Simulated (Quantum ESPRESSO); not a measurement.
Quantum ESPRESSO run on CsGeBr3 (P1, 5 atoms in the cell): self-consistent single point.

Method of the run: PBEsol, PseudoDojo standard norm-conserving (PBESOL) pseudopotentials (plane waves; Quantum ESPRESSO 7.5).

```
CsGeBr3
1.0
    5.53333     0.00000     0.00000
    0.00000     5.53333     0.00000
    0.00000     0.00000     5.53333
Cs Ge Br
1 1 3
Cartesian
  0.00979   0.01852  -0.00627
  2.78745   2.65653   2.82679
  2.83892   2.88555  -0.01135
  0.02491   2.82372   2.72220
  2.63892  -0.08432   2.76863
```

Reference input (self-consistent single point, DFT, PBEsol, plane waves, PseudoDojo standard norm-conserving (PBESOL) pseudopotentials): ecutwfc = 80 Ry; occupations = smearing; smearing = fd; degauss = 0.000734986 Ry; potentials = {Cs: Cs.upf, Ge: Ge.upf, Br: Br.upf}; K_POINTS = automatic 3 3 3 0 0 0; conv_thr = 1e-11 Ry. This run's input differs from it in these lines:

```diff
@@ -35,3 +35,3 @@
 K_POINTS {automatic}
-3 3 3  0 0 0
+5 5 5  0 0 0
```

Log, with long lists cut:

```
     Self-consistent Calculation

     iteration #  1     ecut=    80.00 Ry     beta= 0.70

     Threshold (ethr) on eigenvalues was too large:
     Diagonalizing with lowered threshold

     total energy              =    -319.81557302 Ry
     estimated scf accuracy    <       0.09183861 Ry

     iteration #  2     ecut=    80.00 Ry     beta= 0.70

     total energy              =    -319.84280796 Ry
     estimated scf accuracy    <       0.03573397 Ry

     iteration #  3     ecut=    80.00 Ry     beta= 0.70

     total energy              =    -319.85057322 Ry
     estimated scf accuracy    <       0.00040530 Ry

   [... 6 blocks of this kind left out ...]

     iteration # 10     ecut=    80.00 Ry     beta= 0.70

     total energy              =    -319.85075675 Ry
     estimated scf accuracy    <          8.0E-11 Ry

     iteration # 11     ecut=    80.00 Ry     beta= 0.70
     End of self-consistent calculation

     the Fermi energy is     4.2549 ev

!    total energy              =    -319.85075675 Ry
     estimated scf accuracy    <          4.4E-12 Ry
     smearing contrib. (-TS)   =       0.00000000 Ry
     internal energy E=F+TS    =    -319.85075675 Ry

     convergence has been achieved in  11 iterations

     Forces acting on atoms (cartesian axes, Ry/au):

     atom    1 type  1   force =    -0.00031569    0.00008311    0.00007843
     atom    2 type  2   force =    -0.00109604    0.00340543    0.00111848
     atom    3 type  3   force =    -0.00131278   -0.00692813   -0.00336628
     atom    4 type  3   force =    -0.00223214   -0.00514530    0.00184130
     atom    5 type  3   force =     0.00495665    0.00858490    0.00032807

     Total force =     0.014437     Total SCF correction =     0.000009

          total   stress  (Ry/bohr**3)                   (kbar)     P=       -8.91
  -0.00006064   0.00000187  -0.00000060           -8.92        0.27       -0.09
   0.00000187  -0.00006212  -0.00000602            0.27       -9.14       -0.89
  -0.00000060  -0.00000602  -0.00005894           -0.09       -0.89       -8.67

   JOB DONE.
```

The run converged in 11 iterations. Against the reference run the free energy goes up by 30.6 meV/atom, the pressure goes from -1.23 to -0.89 GPa, the largest force goes from 0.295 to 0.255 eV/Å and the gap on the mesh goes from 3.203 to 1.822 eV. Neither gap is the crystal's band gap at this level: both odd, Γ-centred meshes miss the zone corner R, near which the band edges of cubic halide perovskites lie, so both values are too large. Such large changes also show that the 3 3 3 mesh is far from converged, and these two runs don't show that 5 5 5 is enough.

The starting cell comes from a database of computed structures (which also holds hypothetical and non-ambient phases and stackings), without a prior relaxation at this level. Its atoms were displaced at random from the sites of space group no. 221.

Cost on one core of a shared machine: roughly 6 min.
